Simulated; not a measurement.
## (Ti,Al)(N,C): Al$_{4}$Ti$_{4}$C$_{3}$N$_{5}$

A 16-atom cell of (Ti,Al)(N,C) started in the rock salt structure, site fractions Ti 0.500, Al 0.500, N 0.625, C 0.375, short-range order in the first shell -0.17 on the Ti/Al sites and -0.07 on the N/C sites (0 is random, a negative value favours unlike neighbours), space group P1 at the end.

The numbers are results of r2SCAN (plane waves to 500 eV, PAW), not measurements. Spin–orbit coupling is left out; the runs are not spin-polarised. Its k-point mesh 6×6×6, Fermi–Dirac width 0.05 eV.

```
Property                                                                                                                                                                                               Result
---------------------------  --------------------------------------------------------------------------------------------------------------------------------------------------------------------------------
volume per atom                                                                                                                                                                                       9.30 Å³
N–Ti bonds                                                                                                                                                       2.138 Å on average, from 2.090 to 2.262 (15)
Al–N bonds                                                                                                                                                       2.082 Å on average, from 2.035 to 2.123 (15)
C–Ti bonds                                                                                                                                                        2.075 Å on average, from 2.025 to 2.111 (9)
Al–C bonds                                                                                                                                                        2.110 Å on average, from 2.094 to 2.120 (9)
check of the structure type  rock salt kept: each metal atom has six N or C neighbours and each N or C atom six metal neighbours, at 2.025 to 2.262 Å
```

```yaml
crystal:
  lattice:
    - [0.00471, 4.21608, 4.22510]
    - [4.19643, 0.01188, 4.21798]
    - [4.19704, 4.20957, 0.01125]
  atoms:
    - { symbol: Ti, position: [0.99534, 0.00625, 0.99227] }
    - { symbol: Al, position: [0.00246, 0.99738, 0.49886] }
    - { symbol: Ti, position: [0.00172, 0.50835, 0.99737] }
    - { symbol: Al, position: [0.00076, 0.50033, 0.49995] }
    - { symbol: Ti, position: [0.51119, 0.00944, 0.98952] }
    - { symbol: Ti, position: [0.49752, 0.99285, 0.50125] }
    - { symbol: Al, position: [0.49713, 0.50191, 0.00432] }
    - { symbol: Al, position: [0.49863, 0.49934, 0.49811] }
    - { symbol: N, position: [0.24654, 0.24886, 0.25531] }
    - { symbol: N, position: [0.24997, 0.25482, 0.74234] }
    - { symbol: N, position: [0.24866, 0.73563, 0.26471] }
    - { symbol: C, position: [0.25189, 0.74659, 0.75191] }
    - { symbol: N, position: [0.74636, 0.25086, 0.25734] }
    - { symbol: C, position: [0.74852, 0.25244, 0.74888] }
    - { symbol: C, position: [0.75068, 0.75021, 0.24785] }
    - { symbol: N, position: [0.75263, 0.74473, 0.75001] }
```
